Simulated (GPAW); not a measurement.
# A self-consistent single point of Cr3Co (P6_3/mmc, 8 atoms in the cell) with GPAW

Method: LDA (Perdew-Wang 92), GPAW PAW datasets LDA (gpaw-data 1.0.1) (plane waves; GPAW).

This input was run:

```python
from ase import Atoms
from ase.units import GPa
from gpaw import GPAW, PW

atoms = Atoms(['Cr', 'Cr', 'Cr', 'Cr', 'Cr', 'Cr', 'Co', 'Co'],
              cell=[[5.052234, 0.000000, 0.000000],
                    [-2.526117, 4.375362, 0.000000],
                    [0.000000, 0.000000, 4.058870]],
              scaled_positions=[[0.329590, 0.164795, 0.750000],
                                [0.670410, 0.835205, 0.250000],
                                [0.164795, 0.329590, 0.250000],
                                [0.835205, 0.670410, 0.750000],
                                [0.835205, 0.164795, 0.750000],
                                [0.164795, 0.835205, 0.250000],
                                [0.666667, 0.333333, 0.250000],
                                [0.333333, 0.666667, 0.750000]],
              pbc=True)

atoms.set_initial_magnetic_moments([3.0, 3.0, 3.0, 3.0, 3.0, 3.0, 3.0, 3.0])

calc = GPAW(spinpol=True,
            mode=PW(800),
            xc='LDA',
            kpts={'size': (6, 6, 6), 'gamma': True},
            occupations={'name': 'marzari-vanderbilt', 'width': 0.2},
            nbands=-14,
            convergence={'density': 1e-05},
            symmetry={'symmorphic': False, 'tolerance': 0.0005},
            maxiter=100)

atoms.calc = calc

energy = atoms.get_potential_energy()
print('Energy (eV):', round(energy, 6))
forces = atoms.get_forces()
print('Forces (eV/Ang):')
print(forces.round(5))
stress = atoms.get_stress()
print('Stress (GPa, Voigt):', (stress / GPa).round(4))
```

Output (repeated stretches shortened):

```
Input parameters:
  convergence: {density: 1e-05}
  kpts: {gamma: True,
         size: (6, 6, 6)}
  maxiter: 100
  mode: {ecut: 800.0,
         name: pw}
  nbands: -14
  occupations: {name: marzari-vanderbilt,
                width: 0.2}
  spinpol: True
  symmetry: {symmorphic: False,
             tolerance: 0.0005}

species:
  Cr:
    name: Chromium
    Z: 24.0
    valence: 6
    core: 18
    charge: 0.0
    file: Cr.LDA.gz

    # Using partial waves for Cr as LCAO basis

  Co:
    name: Cobalt
    Z: 27.0
    valence: 9
    core: 18
    charge: 0.0
    file: Co.LDA.gz

    # Using partial waves for Co as LCAO basis

Reference energy: -246836.633578  # eV

Spin-polarized calculation.
Initial magnetic moment: 24.000000

Convergence criteria:
 Maximum [total energy] change in last 3 cyles: 0.0005 eV / valence electron
 Maximum integral of absolute [dens]ity change: 1e-05 electrons / valence electron
 Maximum integral of absolute [eigenst]ate change: 4e-08 eV^2 / valence electron
 Maximum number of scf [iter]ations: 100

Symmetries present (total): 24
Symmetries with fractional translations: 12
216 k-points: 6 x 6 x 6 Monkhorst-Pack grid + [1/12,1/12,1/12]
28 k-points in the irreducible part of the Brillouin zone
       k-points in crystal coordinates                weights
   0:     0.00000000    0.00000000    0.00000000          1/216
   1:     0.00000000    0.00000000    0.16666667          2/216
   2:     0.00000000    0.00000000    0.33333333          2/216
   [... 7 lines left out ...]
          ...
  27:     0.50000000    0.50000000    0.50000000          3/216

Wave functions: Plane wave expansion
  Cutoff energy: 800.000 eV
  Number of coefficients (min, max): 4575, 4651
  Pulay-stress correction: 0.000000 eV/Ang^3 (de/decut=0.000000)

Occupation numbers: Marzari-Vanderbilt:
  width: 0.2000  # eV

Eigensolver

Densities:
  Coarse grid: 35*35*28 grid
  Fine grid: 70*70*56 grid
  Total Charge: 0.000000

Density mixing:
  Method: difference
  Backend: pulay
  Linear mixing parameter: 0.05
  old densities: 5
  Damping of long wavelength oscillations: 50

Hamiltonian:
  XC and Coulomb potentials evaluated on a 70*70*56 grid
  External potential:
    NoExternalPotential

Number of atoms: 8
Number of atomic orbitals: 72
Number of bands in calculation: 53
Number of valence electrons: 54
Bands to converge: occupied

Density initialized from atomic densities
  53 bands from LCAO basis set

Atomic positions and initial magnetic moments

Positions:
   0 Cr     1.248874    0.721038    3.044153    ( 0.0000,  0.0000,  3.0000)
   1 Cr     1.277243    3.654324    1.014717    ( 0.0000,  0.0000,  3.0000)
   2 Cr     0.000000    1.442076    1.014717    ( 0.0000,  0.0000,  3.0000)
   3 Cr     2.526117    2.933286    3.044153    ( 0.0000,  0.0000,  3.0000)
   4 Cr     3.803360    0.721038    3.044153    ( 0.0000,  0.0000,  3.0000)
   5 Cr    -1.277243    3.654324    1.014717    ( 0.0000,  0.0000,  3.0000)
   6 Co     2.526120    1.458453    1.014717    ( 0.0000,  0.0000,  3.0000)
   7 Co    -0.000003    2.916909    3.044153    ( 0.0000,  0.0000,  3.0000)

Unit cell:
           periodic     x           y           z      points  spacing
  1. axis:    yes    5.052234    0.000000    0.000000    35     0.1250
  2. axis:    yes   -2.526117    4.375362    0.000000    35     0.1250
  3. axis:    yes    0.000000    0.000000    4.058870    28     0.1450

  Lengths:   5.052234   5.052233   4.058870
  Angles:   90.000000  90.000000 120.000006

Effective grid spacing dv^(1/3) = 0.1378

     iter     time        total  log10-change:  magmom
                         energy   eigst   dens
iter:   1 --:--:--   -76.232982                   +23.9879
iter:   2 --:--:--   -79.414684   -0.82  -1.28    +15.4805
iter:   3 --:--:--   -81.174502   -1.50  -1.32    +5.5370
iter:   4 --:--:--   -81.014525   -1.66  -1.33    +3.9596
iter:   5 --:--:--   -80.959579   -0.67  -1.41    +2.6195
iter:   6 --:--:--   -80.730224   -1.82  -1.65    +1.8839
iter:   7 --:--:--   -80.723286   -2.23  -1.72    +1.6185
iter:   8 --:--:--   -80.527815   -1.38  -1.69    +0.6070
iter:   9 --:--:--   -80.540613   -2.22  -2.32    +0.6047
iter:  10 --:--:--   -80.542882c  -2.53  -2.25    +0.5346
iter:  11 --:--:--   -80.529196c  -2.38  -2.23    +0.4894
iter:  12 --:--:--   -80.533233c  -2.70  -2.64    +0.3657
iter:  13 --:--:--   -80.535289c  -2.83  -2.71    -0.0731
iter:  14 --:--:--   -80.536570c  -2.93  -2.67    -0.0231
iter:  15 --:--:--   -80.539167c  -3.00  -2.62    -0.0365
   [... 22 lines left out ...]
iter:  38 --:--:--   -80.539119c  -5.74  -4.39    -0.0001
iter:  39 --:--:--   -80.539120c  -5.98  -4.64    -0.0001
iter:  40 --:--:--   -80.539120c  -6.07  -4.77    -0.0001
iter:  41 --:--:--   -80.539120c  -6.16  -4.80    -0.0001
iter:  42 --:--:--   -80.539121c  -6.26  -4.97    -0.0001
iter:  43 --:--:--   -80.539121c  -6.32  -5.04c   -0.0001
iter:  44 --:--:--   -80.539121c  -6.45  -5.09c   -0.0001
iter:  45 --:--:--   -80.539121c  -6.51  -5.29c   -0.0001
iter:  46 --:--:--   -80.539122c  -6.55  -5.49c   -0.0000
iter:  47 --:--:--   -80.539122c  -6.63  -5.52c   -0.0000
iter:  48 --:--:--   -80.539122c  -6.64  -5.50c   -0.0000
   [... 3 lines left out ...]
iter:  52 --:--:--   -80.539122c  -6.99  -5.53c   -0.0000
iter:  53 --:--:--   -80.539122c  -7.11  -5.51c   -0.0000
iter:  54 --:--:--   -80.539122c  -7.12  -5.52c   -0.0000
iter:  55 --:--:--   -80.539122c  -7.26  -5.71c   -0.0000
iter:  56 --:--:--   -80.539122c  -7.30  -5.77c   -0.0000
iter:  57 --:--:--   -80.539122c  -7.43c -5.77c   -0.0000

Converged after 57 iterations.

Dipole moment: (-0.000000, 0.000000, -0.000000) |e|*Ang

Total magnetic moment: (0.000000, 0.000000, -0.000017)
Local magnetic moments:
   0 Cr ( 0.000000,  0.000000, -0.000001)
   1 Cr ( 0.000000,  0.000000, -0.000001)
   2 Cr ( 0.000000,  0.000000, -0.000001)
   3 Cr ( 0.000000,  0.000000, -0.000001)
   4 Cr ( 0.000000,  0.000000, -0.000001)
   5 Cr ( 0.000000,  0.000000, -0.000001)
   6 Co ( 0.000000,  0.000000, -0.000005)
   7 Co ( 0.000000,  0.000000, -0.000005)

Energy contributions relative to reference atoms: (reference = -246836.633578)

Kinetic:        -63.576811
Potential:      +32.424724
External:        +0.000000
XC:             -50.051726
Entropy (-ST):   +0.021457
Local:           +0.643233
SIC:             +0.000000
--------------------------
Free energy:    -80.539122
Extrapolated:   -80.539122

Spin contamination: 0.000001 electrons
Showing only first 2 kpts
                      Up                     Down
 Kpt  Band  Eigenvalues  Occupancy  Eigenvalues  Occupancy
  0    25     10.26142    1.02772     10.26142    1.02772
  0    26     10.74896    0.23777     10.74895    0.23777
  0    27     10.74898    0.23771     10.74897    0.23772
  0    28     10.75787    0.21536     10.75787    0.21537

  1    25     10.99569    0.00392     10.99569    0.00392
  1    26     10.99771    0.00374     10.99771    0.00374
  1    27     10.99772    0.00374     10.99772    0.00374
  1    28     11.14691    0.00007     11.14691    0.00007

Fermi level: 10.69522

No gap
No difference between direct/indirect transitions
Energy (eV): -80.539122

Forces in eV/Ang:
  0 Cr    0.02171    0.01253   -0.00000
  1 Cr   -0.02171   -0.01253   -0.00000
  2 Cr    0.00000    0.02506    0.00000
  3 Cr    0.00000   -0.02506   -0.00000
  4 Cr   -0.02171    0.01253    0.00000
  5 Cr    0.02171   -0.01253    0.00000
  6 Co    0.00000    0.00000   -0.00000
  7 Co    0.00000    0.00000    0.00000

Stress tensor:
     0.087938     0.000000     0.000000
     0.000000     0.087938     0.000000
     0.000000     0.000000     0.095412
Stress (GPa, Voigt): [14.0893 14.0893 15.2866  0.      0.      0.    ]
```

The run converged in 57 iterations. GPAW prints stress with tension positive.

The starting cell comes from a database of computed structures (which also holds hypothetical and non-ambient phases and stackings), without a prior relaxation at this level. Its lattice was rescaled by a random factor within 2.5 % of one. The starting moments vanished: the run ended non-magnetic, which need not be the lowest state. With a pressure of about -14 GPa the cell is away from its equilibrium volume at this level.

Cost on one core of a shared machine: roughly 10 min.
